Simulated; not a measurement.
Defect migration in TiOs (Pm-3m): Os vacancy, neutral cell. All values below come from PBE, PAW (plane waves to 420 eV).

Cell of 36 host sites held at the relaxed PBE lattice; a 2×2×3 k-point mesh shifted by half a step; Fermi-Dirac width 0.10 eV, spin-restricted; finite-size errors left in. Energies are static. Spin-orbit coupling is left out. Forms of the defect that were not tried may lie lower.

Barriers: single points on a 3×3×5 k-point mesh shifted by half a step at the bands' geometries (they differ from the bands' own by up to 0.48 eV, and are uncertain by about as much).

Relaxed starting cell (atoms counted from 1):

```yaml
crystal:
  lattice:
    - [9.28390, 0.00000, 0.00000]
    - [0.00000, 9.28390, 0.00000]
    - [0.00000, 0.00000, 6.18926]
  atoms:
    - { symbol: Ti, position: [0.16378, 0.16447, 0.24752] }
    - { symbol: Ti, position: [0.16379, 0.16448, 0.75643] }
    - { symbol: Ti, position: [0.16605, 0.50020, 0.25281] }
    - { symbol: Ti, position: [0.16606, 0.50021, 0.75120] }
    - { symbol: Ti, position: [0.16379, 0.83593, 0.24757] }
    - { symbol: Ti, position: [0.16378, 0.83595, 0.75647] }
    - { symbol: Ti, position: [0.49951, 0.16674, 0.25281] }
    - { symbol: Ti, position: [0.49953, 0.16674, 0.75120] }
    - { symbol: Ti, position: [0.49952, 0.50020, 0.25126] }
    - { symbol: Ti, position: [0.49952, 0.50020, 0.75275] }
    - { symbol: Ti, position: [0.49952, 0.83368, 0.25282] }
    - { symbol: Ti, position: [0.49951, 0.83367, 0.75121] }
    - { symbol: Ti, position: [0.83525, 0.16447, 0.24758] }
    - { symbol: Ti, position: [0.83526, 0.16446, 0.75648] }
    - { symbol: Ti, position: [0.83299, 0.50021, 0.25283] }
    - { symbol: Ti, position: [0.83299, 0.50020, 0.75122] }
    - { symbol: Ti, position: [0.83526, 0.83595, 0.24755] }
    - { symbol: Ti, position: [0.83525, 0.83593, 0.75646] }
    - { symbol: Os, position: [0.99952, 0.00020, 0.50201] }
    - { symbol: Os, position: [0.99952, 0.33339, 0.00200] }
    - { symbol: Os, position: [0.99952, 0.33242, 0.50200] }
    - { symbol: Os, position: [0.99953, 0.66704, 0.00202] }
    - { symbol: Os, position: [0.99953, 0.66800, 0.50202] }
    - { symbol: Os, position: [0.33270, 0.00021, 0.00200] }
    - { symbol: Os, position: [0.33173, 0.00021, 0.50200] }
    - { symbol: Os, position: [0.33244, 0.33312, 0.00201] }
    - { symbol: Os, position: [0.33150, 0.33218, 0.50199] }
    - { symbol: Os, position: [0.33244, 0.66729, 0.00201] }
    - { symbol: Os, position: [0.33150, 0.66823, 0.50201] }
    - { symbol: Os, position: [0.66635, 0.00021, 0.00201] }
    - { symbol: Os, position: [0.66731, 0.00020, 0.50201] }
    - { symbol: Os, position: [0.66661, 0.33312, 0.00200] }
    - { symbol: Os, position: [0.66754, 0.33218, 0.50201] }
    - { symbol: Os, position: [0.66661, 0.66729, 0.00201] }
    - { symbol: Os, position: [0.66755, 0.66823, 0.50202] }
```

End state 1 differs by these moves (Å; atoms that move under 0.08 Å are left out):

```
atom  element     Δx    Δy    Δz
----  -------  -----  ----  ----
24         Os  -3.09  0.00  0.00
```

**Question.** Estimate the forward and backward barriers to end state 1 that PBE, PAW returns for this input.

**Answer.** forward 5.04 eV, backward 5.04 eV; at the saddle point atom 24 has neighbours 4 Ti at 2.36 Å. The saddle point's order was not checked, and it lies on a symmetry element of the cell, where a band can be held.
